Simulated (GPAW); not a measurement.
**σyy against uniaxial strain in bcc Nb (space group 229): C12 (GPAW, PBE)**

```
Nb
1.0
   -1.62834     1.65314     1.65314
    1.62834    -1.65314     1.65314
    1.62834     1.65314    -1.65314
Nb
1
Direct
  0.00000   0.00000   0.00000
```

Computed with PBE, GPAW PAW datasets PBE (gpaw-data 1.0.1) (plane waves; GPAW). Settings: mode = pw; ecut = 585 eV; xc = PBE; kpts = 36 36 36; mesh shift (steps) = 0 0 0; occupations.name = fermi-dirac; occupations.width = 0.05 eV; nbands = -9; convergence.density = 1e-06 e/electron; convergence.energy = 1e-06 eV/electron; symmetry.symmorphic = false; symmetry.tolerance = 0.0005; maxiter = 150. The cell above is the first row's. The rows stretch one cube axis (x) by the strain ε and hold the other two. Stress is positive in tension. In all rows the k mesh is held.

| ε (%) | σyy (GPa) |
|---|---|
| -1.5 | ? |
| -1.0 | -1.21 |
| -0.5 | -0.53 |
| 0.0 | 0.14 |
| 0.5 | 0.79 |
| 1.0 | 1.42 |
| 1.5 | 2.03 |
| 2.0 | 2.63 |

The 7 complete rows are fitted with a parabola, σyy against ε. Least squares gives σyy = 0.139 + 1.3152·ε - 0.0352·ε². Residuals (row less fit): 0.001, -0.003, 0.001, 0.002, 0.001, -0.003, 0.001; standard error 0.002 (degrees of freedom: 4). The slope at ε = 0, 1.3152 GPa per cent, gives C12 ≈ 100 × 1.3152 = 132 GPa, for the static lattice.

Q: What does the fit predict for σyy at ε = -1.5, and how far is the calculated value from it?

A: σyy = 0.139 + 1.3152 × (-1.5) - 0.0352 × (-1.5)² = -1.913 GPa. The calculation gives -1.92 GPa, 0.007 GPa below the prediction (0.2 % of the range of σyy in the table). The row lies outside the fitted rows, so this is an extrapolation.

Carrying the step between the two nearest rows on in a straight line would have given -1.89, off by 0.03; series whose last step already gives the withheld value aren't shown. The reference cell has the volume at which an earlier scan in this program and functional put its minimum by a fit. The unstrained cell stands at a pressure of -0.14 GPa, and the constants belong to that pressure. Spin polarisation is off. Without a gap such slopes are sensitive to mesh and smearing. Cutoffs and mesh are single choices, not tested for convergence of this quantity. Series with a scatter that would blur these digits, or in which a gap closes, are not shown. Strain series were run only where this level's volume lies within 10 % of a first guess from the measured size.
